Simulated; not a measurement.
Band offset of ZnS/ZnSe (001) on ZnSe by the potential line-up, from a (001) superlattice of 14 double layers of ZnS and 4 of ZnSe (both in the zinc blende type), in-plane lattice that of ZnSe; the cell holds Zn18S14Se4. Offsets are the edge of ZnSe less that of ZnS.

Methods: PBE (plane waves to 420 eV, PAW); r2SCAN (plane waves to 500 eV, PAW); HSE06 (plane waves to 420 eV, PAW). Geometries and values that name no level are of the first. Spin–orbit coupling is left out; PBE gaps are too small against experiment. Its k-point mesh 6×6×1, Fermi–Dirac width 0.01 eV. HSE06 ran on meshes of its own (5×5×4); its edges and gaps are taken over the mesh and over extra points off it, mostly where PBE has its edges.

```tsv
quantity (eV)	ZnS	ZnSe
valence edge over the bulk's mean potential (HSE06)	1.334	0.737
conduction edge over the same (HSE06)	4.123	2.991
```

In the superlattice the mean electrostatic potential energy in ZnSe lies +0.885 eV against that in ZnS (PBE).

### Question
Work out the offsets.

### Answer
Valence: 0.737 − (1.334) + (+0.885) = +0.288 eV. Conduction: 2.991 − (4.123) + (+0.885) = -0.247 eV.
